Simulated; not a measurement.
A run: Ba with a change (tensor shear ε_xy = +0.29 %); PBE, scalar-relativistic without spin-orbit coupling.

Input:

Input:
```yaml
crystal:
  lattice:
    - [-2.5047788846, 2.5047788846, 2.5120638698]
    - [2.5047788846, -2.5047788846, 2.5120638698]
    - [2.519348855, 2.519348855, -2.5120638698]
  atoms:
    - { symbol: Ba, position: [0, 0, 0] }
basis: { ecutwfc: 420, ecutrho_ratio: 4, xc_grid: 2, fft_grid_basis: typed }
kpoints: { mp_grid: { grid: [19, 19, 19] } }
hamiltonian:
  xc: pbe
  dispersion: none
  pseudopotentials: { kind: paw }
scf: { occupations: { method: fermi_dirac, width: 0.1 }, convergence: { dr2_threshold: 0.0000000001 } }
relax: { f_tol: 0.005, max_steps: 50 }
output: { forces: true, stress: true }
checkpoint: { write: state.ck, write_every: 1000 }
```

Output (explanatory and most iteration lines left out):

```
Relaxation: its limit of steps is 50 (relax.max_steps)
Pseudopotential: Ba, paw, valence charge 10
Crystal: 1 atoms, lattice volume = 63.409 Å³
Basis set: ecut = 420 eV, 1253 PW (Γ), exchange–correlation on 60×60×60 points (8 copies of the dense FFT grid, shifted against one another)
Bands: 9, of which v1, the nominal top of the filled ones, is band 5 counted from 1 (4 counted from 0)
Symmetry: 8 space group operations
Space group: Fmmm (ITA 69), of the structure as read, at distance tolerance 4.0e-5 Å
k-points: 1000 of 6859
Functional: x = pbe(κ = 0.804, μ = 0.2195149727645171), c = pbe(β = 0.06672455060314922)
SCF iter   1: F=—  HF=-5949.561395 eV  |F-HF|=—  |Δ(HF+E_count)|=         —  Δρ=9.49e-4  dr2=8.46e-4  ethr=1.77e-3  ⟨swp⟩=7.7  Hψ=90091  notcnv=0
SCF iter   2: F=—  HF=-5949.561423 eV  |F-HF|=—  |Δ(HF+E_count)|=   2.81e-5  Δρ=6.66e-4  dr2=4.34e-4  ethr=8.46e-6  ⟨swp⟩=2.3  Hψ=20317  notcnv=0
SCF 1 converged in 7 iterations: F = -5949.561441 eV  dr2 = 7.23e-11
relax step   1: F+E_penalty+E_count = -5949.56144104 eV  Δ(F+E_penalty+E_count) = +0.000e0 eV  max|allowed force component| = 0.000e0 eV/Å  Δτ_max = 0.0000 Å  (7 SCF iters, accepted)
SCF converged after 7 iterations
Free energy (F): -5949.561441 eV
Internal energy: -5949.516566 eV  (E = F + TS)
E sigma→0 (E₀):  -5949.539003 eV
Entropy (-TS):   -0.044875 eV (-44.875 meV/atom)
Fermi energy:    5.798155 eV
--- Forces (eV/Å), atoms counted from 1 ---
  atom   1  Ba     0.00000000     0.00000000     0.00000000
--- Stress (GPa, compression-positive) ---
        0.000078      -0.059097       0.000000
       -0.059097       0.000078       0.000000
        0.000000       0.000000       0.000601
  P = ⅓ Tr σ = 0.0003 GPa (0.003 kbar)
--- Relaxed structure (1 steps of the walk, 1 accepted, 0 SCFs on fresh bases) ---
  atoms:
    - { symbol: Ba, position: [0.0, 0.0, 0.0] }
```

The cells carry an imposed strain or load. No phonon test of stability was made. The cell was made from Ba in the bcc (W type) structure (space group Im-3m, No. 229) by this change: tensor shear ε_xy = +0.29 %.
